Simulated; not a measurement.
# PBE against r2SCAN: FeO

Take FeO in the rock salt structure (space group Fm-3m, No. 225; a = 4.309 Å; ferromagnetic) as the base.

(Cell as relaxed with PBE.)

Levels (PAW): PBE (420 eV, no spin-orbit coupling); r2SCAN (500 eV, no spin-orbit coupling).

Each level relaxes its own structure.

```csv
quantity,PBE,r2SCAN
volume per atom,10.00 Å³,…
lattice parameter a,8.143 bohr,…
band gap,zero,…
magnetic state,ferromagnetic,…
largest site moment,3.45 μB,…
```

What does r2SCAN give?


- volume per atom, r2SCAN: 9.69 Å³
- lattice parameter a, r2SCAN: 8.058 bohr
- band gap, r2SCAN: zero
- magnetic state, r2SCAN: ferromagnetic
- largest site moment, r2SCAN: 3.52 μB

PBE's volume per atom lies 0.31 Å³ above r2SCAN's (3.2 %); PBE's lattice parameter a lies 0.0843 bohr above r2SCAN's (1.0 %); PBE's largest site moment lies 0.07 μB below r2SCAN's; the two agree on the band gap and magnetic state. Neither level is exact; r2SCAN is the comparison here, not a measurement.

Stability against distortions was not tested. No Hubbard U is applied and the magnetic state is the run's own (FeO ferromagnetic); other magnetic orders, which need larger cells, were not tried and can change the gap. In its common phase, real FeO is an antiferromagnetic insulator at low temperature.
